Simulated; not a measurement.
Start of a relaxation of (Ba,Sr)ZrS3 alloy cell Ba3SrZr4S12 (GdFeO3-type perovskite start), prepared with a machine-learned potential:

```
CELL_PARAMETERS angstrom
     -0.00405     0.00000     7.01509
      7.17906     0.00000    -0.00414
      0.00000    10.02993     0.00000
ATOMIC_POSITIONS crystal
  Ba 0.01687 0.05530 0.25000
  Ba 0.98392 0.94633 0.75000
  Sr 0.51906 0.43472 0.75000
  Ba 0.48410 0.55097 0.25000
  Zr 0.49947 0.99906 0.99862
  Zr 0.00044 0.50047 0.99759
  Zr 0.00044 0.50047 0.50241
  Zr 0.49947 0.99906 0.50138
  S  0.57056 0.98670 0.25000
  S  0.42787 0.02500 0.75000
  S  0.08873 0.51302 0.75000
  S  0.93170 0.49068 0.25000
  S  0.79112 0.21117 0.96153
  S  0.20318 0.79419 0.03434
  S  0.29427 0.29209 0.03384
  S  0.70011 0.70164 0.95516
  S  0.70011 0.70164 0.54484
  S  0.29427 0.29209 0.46616
  S  0.20318 0.79419 0.46566
  S  0.79112 0.21117 0.53847
```

Computed with PBE (plane waves to 420 eV, PAW). Scalar-relativistic, without spin–orbit coupling. Its k-point mesh 3×3×2, Fermi–Dirac width 0.01 eV.

Held fixed: nothing of the cell; free forces relaxed under 0.03 eV/Å.

### Question
What does it relax into, and how much energy is released?

### Answer
The energy falls by 0.037 eV, and the end has space group Pm, which the start had and the run cannot lower.

```
CELL_PARAMETERS angstrom
      0.00738     0.00000     6.96759
      7.17250     0.00000     0.00757
      0.00000     9.98537     0.00000
ATOMIC_POSITIONS crystal
  Ba 0.01467 0.06012 0.25000
  Ba 0.98739 0.94379 0.75000
  Sr 0.51809 0.43117 0.75000
  Ba 0.48612 0.55337 0.25000
  Zr 0.49866 0.00013 0.99908
  Zr 0.99922 0.50190 0.99796
  Zr 0.99922 0.50190 0.50204
  Zr 0.49866 0.00013 0.50092
  S  0.57139 0.98753 0.25000
  S  0.43215 0.01914 0.75000
  S  0.08985 0.50814 0.75000
  S  0.93506 0.49958 0.25000
  S  0.79063 0.21046 0.96312
  S  0.20412 0.79497 0.03480
  S  0.29119 0.29096 0.03582
  S  0.69883 0.70016 0.95364
  S  0.69883 0.70016 0.54636
  S  0.29119 0.29096 0.46418
  S  0.20412 0.79497 0.46520
  S  0.79063 0.21046 0.53688
```
